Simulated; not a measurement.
Start from a 16-atom supercell of AlN in the zinc blende structure (space group F-43m, No. 216; a = 4.4032 Å) at its relaxed geometry.

(Cell as relaxed with PBE.)

Levels (PAW): PBE (420 eV, no spin-orbit coupling); r2SCAN (500 eV, no SOC).

Each level relaxes its own structure.

Now apply this change: one Li atom is added in an open site, starting 1.80 Å from the nearest host atom, atoms relaxed at fixed cell, starting from a slightly rattled geometry.

| quantity | PBE | r2SCAN |
|---|---|---|
| final site of the added atom | 4 N at 1.88 Å (tetrahedral) | ? |
| largest displacement of a host atom from its site in the perfect cell | 0.08 Å | ? |
| pressure | 6.4 GPa | ? |

Question: Predict the r2SCAN column.

Answer: 
- final site of the added atom, r2SCAN: 4 N at 1.87 Å (tetrahedral)
- largest displacement of a host atom from its site in the perfect cell, r2SCAN: 0.08 Å
- pressure, r2SCAN: 7.0 GPa

They disagree on the final site of the added atom; PBE's pressure lies 0.54 GPa below r2SCAN's; the two agree on the largest displacement of a host atom from its site in the perfect cell. Neither level is exact; r2SCAN is the comparison here, not a measurement.

The magnetic state is the one reached from the starting moments; the real material's order can differ, and small cells can't hold many antiferromagnetic ones. In so small a cell the defect repeats every few ångströms: this is an ordered compound, not a dilute defect. A case with no gap was solved on a k-mesh chosen for an insulator, which is coarse for it. Starting moments died away, wholly or in part, for Li interstitial (started 1.80 Å from the nearest host atom) and Li interstitial (started 1.78 Å from the nearest host atom); another magnetic solution may exist. This is not the structure that AlN has at room temperature and ambient pressure.
